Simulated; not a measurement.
The parent structure is CdTe in the zinc blende structure (space group F-43m, No. 216).

```yaml
crystal:
  lattice:
    - [0.00000, 3.30902, 3.30902]
    - [3.30902, 0.00000, 3.30902]
    - [3.30902, 3.30902, 0.00000]
  atoms:
    - { symbol: Te, position: [0.75000, 0.75000, 0.75000] }
    - { symbol: Cd, position: [0.00000, 0.00000, 0.00000] }
```

The other end (x = 1) is CdI in the zinc blende structure (space group F-43m, No. 216; a hypothetical phase, not in the database extracts checked): 49.19 Å³/atom, gap zero; this end may not be an ambient phase.

Calculations: PBE (PAW; 420 eV plane waves; scalar-relativistic without spin-orbit coupling).

Before the change:

The gap character comes out as direct at Γ and the shortest interatomic distance is 5.415 bohr.

Now apply this change: I replaces 66.7 % of the Te, ordered in a cell of 6 atoms (starting symmetry I-4m2) and fully relaxed.

Tabulated Pauling electronegativity and covalent radius: Te 2.10, 1.38 Å; I 2.66, 1.39 Å.

Starting cell:

```xyz
6
Lattice="0.0000 -3.5535 -3.5535 0.0000 -3.5535 3.5535 -10.6604 3.5535 0.0000" Properties=species:S:1:pos:R:3 pbc="T T T"
I     -5.3302    -1.7767     1.7767
I     -1.7767    -1.7767    -1.7767
Te    -8.8837    -1.7767    -1.7767
Cd     0.0000     0.0000     0.0000
Cd    -7.1070     0.0000     0.0000
Cd    -3.5535    -3.5535     0.0000
```

Q: What happens to the gap character and shortest interatomic distance?

A: The gap character (in this cell's own zone, which can be folded) goes from direct at Γ to indirect, P → M; the shortest interatomic distance falls by 0.051 bohr (5.415 bohr → 5.364 bohr).

These are small ordered cells, not random alloys; other orderings at the same x differ. Spin-orbit coupling, missing from the scalar runs, can matter with I and Te. Stability against distortions was not tested. The final runs are not spin-polarised. An odd electron count without spin: CdI. At x(I) = 0.667 (6 atoms, I-4m2) the relaxed cell is no longer zinc blende: one Cd in three has lost its bonds, with its nearest I 4.50 Å away, and each I keeps only two Cd neighbours. Both changes therefore belong to this other structure, not to I substitution in an intact zinc blende lattice. k-point labels follow each cell's own Brillouin zone.
